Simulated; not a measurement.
The parent structure is Na2Te in the anti-fluorite structure (space group Fm-3m, No. 225; a = 7.2460 Å). Axes: x, y, z lie along the cube axes.

Computed with plane-wave PAW DFT at the PBEsol level (unnamed code 420 eV), no spin-orbit coupling.

For the base:

```
Property               Result
-------------  --------------
Electron mass  0.21 mₑ (at Γ)
```

Modification: tensile biaxial strain of 0.83 % in the plane normal to [111], as in epitaxy on a mismatched substrate; the out-of-plane cell vector and the atoms relax.

Question: How does this affect the in-plane stress?

Answer: The mean in-plane stress (compression positive) is -0.3 GPa.

Question: What does the calculation give for the ratio −ε⊥/ε∥ after the change?

Answer: The ratio −ε⊥/ε∥ amounts to 0.63.

Question: Predict the new electron mass.

Answer: The electron mass remains 0.21 mₑ (at Γ).

Spin-orbit coupling, missing from the scalar runs, can matter with Te. The levels and masses belong to the bands next to the band gap. Effective masses come from finite differences of ±0.01 Å⁻¹. Whether these cells are dynamically stable was not tested.
